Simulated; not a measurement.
## Smallest direct gap on the k points sampled of antifluorite Li2Te at several levels of theory

No measured value is used here.

```json
[
 {"level (code)": "LDA", "value (eV)": "2.97"},
 {"level (code)": "LDA+SOC", "value (eV)": "?"},
 {"level (code)": "PBE", "value (eV)": "3.15"},
 {"level (code)": "PBE+SOC", "value (eV)": "?"},
 {"level (code)": "PBEsol", "value (eV)": "3.01"},
 {"level (code)": "PBEsol+SOC", "value (eV)": "2.74"},
 {"level (code)": "RPBE", "value (eV)": "?"},
 {"level (code)": "r²SCAN+SOC", "value (eV)": "3.56"},
 {"level (code)": "B3LYP (VWN-RPA form)", "value (eV)": "4.54"},
 {"level (code)": "HSE06", "value (eV)": "3.97"},
 {"level (code)": "r²SCAN0", "value (eV)": "4.99"},
 {"level (code)": "Hartree–Fock", "value (eV)": "?"}
]
```

Task: Complete the blanks.

Result: 
- LDA+SOC, value (eV): 2.70
- PBE+SOC, value (eV): 2.88
- RPBE, value (eV): 3.30
- Hartree–Fock, value (eV): 9.64

At these levels the smallest gap is indirect and lower: LDA 2.38, LDA+SOC 2.11, PBE 2.51, PBE+SOC 2.24, PBEsol 2.39, PBEsol+SOC 2.12, RPBE 2.64, r²SCAN+SOC 2.68, B3LYP (VWN-RPA form) 3.83, HSE06 3.20, r²SCAN0 4.10, Hartree–Fock 8.35 eV. Computed values are for a static lattice. Levels without +SOC have no spin–orbit coupling; where heavier elements are present it shifts gaps, mostly down, and can invert bands.  Values are at the measured cell. Cutoffs and k meshes differ between the levels. The program's density-functional and Hartree–Fock values are scalar-relativistic unless marked +SOC, with PAW data made under PBE.
